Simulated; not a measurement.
Tl, response to strain

Consider Tl in the hcp (Mg type) structure (space group P6_3/mmc, No. 194; a = 3.476 Å, c = 5.472 Å; relaxed with 0.1 eV smearing). Axes: x lies along a and z along c of the hexagonal cell.

Strains are applied to the cell and any free atomic positions relax; under biaxial strain the out-of-plane vector relaxes too.

Method: plane-wave PAW DFT at the PBEsol level (unnamed code 420 eV), no SOC.

Notes on the quantities. pressure: mean of the normal stresses, compression positive.

```json
[
 {"case": "base", "pressure": "0.0 GPa", "shortest interatomic distance": "6.412 bohr"},
 {"case": "biaxial strain −2.00 %, plane normal [001], relaxed out of plane", "pressure": "0.6 GPa", "shortest interatomic distance": "6.437 bohr"},
 {"case": "biaxial strain −1.50 %, plane normal [001], relaxed out of plane", "pressure": "0.4 GPa", "shortest interatomic distance": "6.452 bohr"},
 {"case": "biaxial strain −1.00 %, plane normal [001], relaxed out of plane", "pressure": "0.3 GPa", "shortest interatomic distance": "6.438 bohr"},
 {"case": "biaxial strain −0.50 %, plane normal [001], relaxed out of plane", "pressure": "0.1 GPa", "shortest interatomic distance": "6.424 bohr"},
 {"case": "biaxial strain +0.50 %, plane normal [001], relaxed out of plane", "pressure": "-0.1 GPa", "shortest interatomic distance": "6.402 bohr"},
 {"case": "biaxial strain +1.00 %, plane normal [001], relaxed out of plane", "pressure": "-0.3 GPa", "shortest interatomic distance": "6.396 bohr"},
 {"case": "biaxial strain +1.50 %, plane normal [001], relaxed out of plane", "pressure": "-0.5 GPa", "shortest interatomic distance": "6.391 bohr"},
 {"case": "biaxial strain +2.00 %, plane normal [001], relaxed out of plane", "pressure": "-0.6 GPa", "shortest interatomic distance": "6.386 bohr"},
 {"case": "biaxial strain +3.00 %, plane normal [001], relaxed out of plane", "pressure": "-0.9 GPa", "shortest interatomic distance": "6.377 bohr"}
]
```

No phonon test of stability was made.
